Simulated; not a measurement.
Consider SnTe in the rock salt structure (space group Fm-3m, No. 225; a = 6.409 Å). Axes: x, y, z lie along the cube axes.

Calculations: PBE, spin-orbit coupling left out, earlier PAW set.

A first run, uniaxial strain ε_zz = +0.88 %, gives secant values C11 ≈ 110 GPa and C12 ≈ 3.4 GPa from its stress. A second run applies isotropic strain +1.05 %.

Problem. What does linear elasticity predict for the bulk modulus −ΔP/(ΔV/V₀) in the second run, and what does the run give?

Solution. Linear elasticity: (C11 + 2 C12)/3 = 39 GPa. The run gives 37 GPa; any difference comes from nonlinear terms at these strains and numerical noise.

Whether these cells are dynamically stable was not tested.
